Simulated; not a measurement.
Starting structure for the (111)B surface of zinc-blende AlAs, As-terminated, 2x2 with 3 NH2 on 4 top atoms (bottom of the slab: 3 H on 4 bottom sites).

```yaml
crystal:
  lattice:
    - [8.10148, 0.00000, 0.00000]
    - [-4.05074, 7.01609, 0.00000]
    - [0.00000, 0.00000, 31.00000]
  atoms:
    - { symbol: Al, position: [0.33333, 0.16667, 0.31211] }
    - { symbol: Al, position: [0.83333, 0.16667, 0.31211] }
    - { symbol: Al, position: [0.33333, 0.66667, 0.31211] }
    - { symbol: Al, position: [0.83333, 0.66667, 0.31211] }
    - { symbol: As, position: [0.16667, 0.33333, 0.33878] }
    - { symbol: As, position: [0.66667, 0.33333, 0.33878] }
    - { symbol: As, position: [0.16667, 0.83333, 0.33878] }
    - { symbol: As, position: [0.66667, 0.83333, 0.33878] }
    - { symbol: Al, position: [0.16667, 0.33333, 0.41880] }
    - { symbol: Al, position: [0.66667, 0.33333, 0.41880] }
    - { symbol: Al, position: [0.16667, 0.83333, 0.41880] }
    - { symbol: Al, position: [0.66667, 0.83333, 0.41880] }
    - { symbol: As, position: [0.00000, 0.00000, 0.44547] }
    - { symbol: As, position: [0.50000, 0.00000, 0.44547] }
    - { symbol: As, position: [0.00000, 0.50000, 0.44547] }
    - { symbol: As, position: [0.50000, 0.50000, 0.44547] }
    - { symbol: Al, position: [0.00000, 0.00000, 0.52549] }
    - { symbol: Al, position: [0.50000, 0.00000, 0.52549] }
    - { symbol: Al, position: [0.00000, 0.50000, 0.52549] }
    - { symbol: Al, position: [0.50000, 0.50000, 0.52549] }
    - { symbol: As, position: [0.33333, 0.16667, 0.55217] }
    - { symbol: As, position: [0.83333, 0.16667, 0.55217] }
    - { symbol: As, position: [0.33333, 0.66667, 0.55217] }
    - { symbol: As, position: [0.83333, 0.66667, 0.55217] }
    - { symbol: Al, position: [0.33333, 0.16667, 0.63218] }
    - { symbol: Al, position: [0.83333, 0.16667, 0.63218] }
    - { symbol: Al, position: [0.33333, 0.66667, 0.63218] }
    - { symbol: Al, position: [0.83333, 0.66667, 0.63218] }
    - { symbol: As, position: [0.16667, 0.33333, 0.65886] }
    - { symbol: As, position: [0.66667, 0.33333, 0.65886] }
    - { symbol: As, position: [0.16667, 0.83333, 0.65886] }
    - { symbol: As, position: [0.66667, 0.83333, 0.65886] }
    - { symbol: H, position: [0.33333, 0.16667, 0.26114] }
    - { symbol: H, position: [0.83333, 0.16667, 0.26114] }
    - { symbol: H, position: [0.33333, 0.66667, 0.26114] }
    - { symbol: N, position: [0.16667, 0.33333, 0.72015] }
    - { symbol: H, position: [0.26788, 0.33333, 0.73886] }
    - { symbol: H, position: [0.06545, 0.33333, 0.73886] }
    - { symbol: N, position: [0.66667, 0.33333, 0.72015] }
    - { symbol: H, position: [0.76788, 0.33333, 0.73886] }
    - { symbol: H, position: [0.56545, 0.33333, 0.73886] }
    - { symbol: N, position: [0.16667, 0.83333, 0.72015] }
    - { symbol: H, position: [0.26788, 0.83333, 0.73886] }
    - { symbol: H, position: [0.06545, 0.83333, 0.73886] }
```

Level of theory: PBE (plane waves to 420 eV, PAW).

Set-up: 44 atoms, 14.8 Å thick at the start with caps and adatoms; mesh 3x3x1; 0.025 eV smearing; dipole correction on; 8 atoms held, the rest relaxed; no symmetry held; no spin, no spin-orbit, no U. Held atoms (counted from 1): 9, 10, 11, 12, 13, 14, 15, 16.

Q: Which atoms move most when this structure relaxes, how far, and what energy is gained?

A: the energy falls by 2.12 eV; like top atoms buckled by 0.3 Å. It is one candidate, not shown to be the stable structure of the face. Moves over a fifth of the largest (Å, atoms counted from 1):

| atom | Δx | Δy | Δz |
|---|---|---|---|
| H37 | -1.05 | 0.88 | -0.36 |
| H38 | 0.70 | -0.76 | -0.31 |
| H43 | -0.06 | 0.67 | -0.43 |
| H41 | -0.51 | 0.05 | -0.52 |
| H40 | -0.55 | 0.27 | -0.18 |
| Al4 | 0.00 | 0.00 | 0.56 |
| N39 | -0.38 | -0.31 | -0.14 |
| As32 | 0.00 | 0.00 | 0.39 |
| H44 | 0.04 | 0.13 | -0.33 |
| N36 | 0.30 | 0.08 | -0.14 |

Path of the relaxation:

```csv
step,E − E_final (eV)
1,2.122
6,0.149
10,0.114
17,0.059
21,0.053
28,0.044
33,0.008
39,0.000
```
